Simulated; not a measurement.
Start of a relaxation of Ni-slab on hBN (a run towards one local minimum of the spacing) (facing Ni atop B, held by symmetry; layers strained to one cell; started ferromagnetic):

```yaml
crystal:
  lattice:
    - [2.50882, 0.00000, 0.00000]
    - [-1.25441, 2.17270, 0.00000]
    - [0.00000, 0.00000, 27.12800]
  atoms:
    - { symbol: B, position: [0.33333, 0.66667, 0.33176] }
    - { symbol: N, position: [0.66667, 0.33333, 0.33176] }
    - { symbol: Ni, position: [0.33333, 0.66667, 0.44603], spin: 0.7 }
    - { symbol: Ni, position: [0.00000, 0.00000, 0.52010], spin: 0.7 }
    - { symbol: Ni, position: [0.66667, 0.33333, 0.59416], spin: 0.7 }
    - { symbol: Ni, position: [0.33333, 0.66667, 0.66822], spin: 0.7 }
```

All values below come from PBE+D3(BJ) (plane waves to 420 eV, PAW). Scalar-relativistic, without spin–orbit coupling. Its k-point mesh 21×21×1, Fermi–Dirac width 0.05 eV. A dipole correction is on.

Held fixed: the whole cell; x and y of atoms 5, 6 are held; free forces relaxed under 0.012 eV/Å.

Problem. What does it relax into, and how much energy is released?

Solution. The energy falls by 0.011 eV, and the end has space group P3m1, which the start had and the run cannot lower; the largest move of an atom within the cell is 0.066 Å (Ni3).

```yaml
crystal:
  lattice:
    - [2.50882, 0.00000, 0.00000]
    - [-1.25441, 2.17270, 0.00000]
    - [0.00000, 0.00000, 27.12800]
  atoms:
    - { symbol: B, position: [0.33333, 0.66667, 0.33030] }
    - { symbol: N, position: [0.66667, 0.33333, 0.32991] }
    - { symbol: Ni, position: [0.33333, 0.66667, 0.44847], spin: 0.7 }
    - { symbol: Ni, position: [0.00000, 0.00000, 0.52146], spin: 0.7 }
    - { symbol: Ni, position: [0.66667, 0.33333, 0.59443], spin: 0.7 }
    - { symbol: Ni, position: [0.33333, 0.66667, 0.66747], spin: 0.7 }
```
